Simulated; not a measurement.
## Step by step: formation energy of the neutral V_N in TiN (rock salt, Fm-3m)

Consider the formation energy of the neutral V_N in TiN (rock salt, Fm-3m). Reaction: 8 TiN (rock salt) → cell A + 1/2 N2 (gas).

A: a supercell of 16 sites of TiN (rock salt, Fm-3m) with one empty N site amid 6 Ti; partly filled levels (a metallic host or states in the gap) with PBE; an odd number of electrons; spin state with PBE: no moments.

Setting: static, neutral cells (PAW) whose structures rest at the PBE level. The program runs with its PAW set soft_1. Other levels take these structures. The lattices are those relaxed with PBE, so at other levels the solids can be strained, which adds to the spread. A dispersion term (D3(BJ), or D4 for r2SCAN) was computed beside these levels and is taken off wherever the name lacks it. The cell is small for its defects, so this is an ordered compound on the host's lattice rather than an isolated defect. The value holds for the reservoirs listed; other chemical potentials shift it. Cell A has symmetry Fm-3m within 0.02 Å and got no random move, so less symmetric positions, which may lie lower, weren't tried.

Total energies of the cells in eV, at zero smearing width. They compare only within one column; the weights balance every element.

| cell | atoms | weight | r2SCAN | r2SCAN+D4 |
|---|---|---|---|---|
| A: TiN:V_N | 15 | +1 | -22756.64379 | -22758.34521 |
| TiN (rock salt) | 16 | −1 | -23144.65511 | -23146.59674 |
| N2 (gas) | 2 | +1/2 | -769.62317 | -769.62547 |

r2SCAN: (-22756.64379) − (-23144.65511) + 1/2 × (-769.62317) = 3.200 eV.

r2SCAN+D4: (-22758.34521) − (-23146.59674) + 1/2 × (-769.62547) = 3.439 eV.

What follows from the r2SCAN value: The value above is the N-rich limit, with N2 (gas) as reservoir. The host forms with -1.95 eV/atom at this level, so before it gives way to its other element Δμ(N) can go down to -1.95 × 2 = -3.90 eV (other compounds may narrow the range). The defect releases 1 N, so the N-poor limit is 3.20 + 1 × (-3.90) = -0.70 eV.
